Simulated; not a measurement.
Consider a 16-atom cell of (Al,Ge)(As,Ge) started in the zinc blende structure, site fractions Al 0.500, Ge 0.500, As 0.500, Ge 0.500, short-range order -0.17 among the nearest mixed sites (0 is random, a negative value favours unlike neighbours), space group P1 at the end. Its start:

```xyz
16
Lattice="0.0007 5.7783 5.7765 5.7751 0.0031 5.7741 5.7773 5.7780 0.0009" Properties=species:S:1:pos:R:3 pbc="T T T"
Ge     0.0260    -0.0263    -0.0286
Ge     2.8660     2.9037    -0.0269
Al     2.9000    -0.0143     2.8772
Ge     5.8258     2.8756     2.8897
Al    -0.0056     2.9106     2.8897
Al     2.8613     5.7914     2.8956
Al     2.8785     2.9018     5.7947
Ge     5.7987     5.7587     5.8115
As     1.4364     1.4433     1.4656
As     4.3347     4.3452     1.4493
As     4.3116     1.4527     4.3356
Ge     7.1982     4.3441     4.3410
Ge     1.4451     4.3318     4.3392
As     4.3507     7.2067     4.3180
Ge     4.3430     4.3490     7.1976
Ge     7.1949     7.2232     7.2086
```

The mixing enthalpy is taken against the end members in the zinc blende type, relaxed in the same cell and mesh.

The numbers are results of PBE (plane waves to 420 eV, PAW), not measurements. Spin–orbit coupling is left out; PBE gaps are too small against experiment. Its k-point mesh 4×4×4, Fermi–Dirac width 0.01 eV.

```csv
end member,weight,volume per atom (Å³),PBE gap (eV)
AlAs,0.500,23.52,1.51
Ge,0.500,23.89,0.00
```

**Question.** Predict the alloy's volume, bond lengths, mixing enthalpy and gap.

**Answer.** 
- volume per atom: 24.27 Å³
- As–Ge bonds (within 1.22 times the sum of covalent radii): 2.561 Å on average, from 2.542 to 2.599 (9)
- Al–Ge bonds (within 1.22 times the sum of covalent radii): 2.462 Å on average, from 2.426 to 2.520 (9)
- Ge–Ge bonds (within 1.22 times the sum of covalent radii): 2.494 Å on average, from 2.447 to 2.547 (7)
- Al–As bonds (within 1.22 times the sum of covalent radii): 2.524 Å on average, from 2.505 to 2.557 (7)
- mixing enthalpy per site of the first mixed sublattice: 366 meV
- departure of the mean lattice parameter from Vegard's line: +0.8 %
- PBE gap over the mesh and listed points off it: closed or nearly so
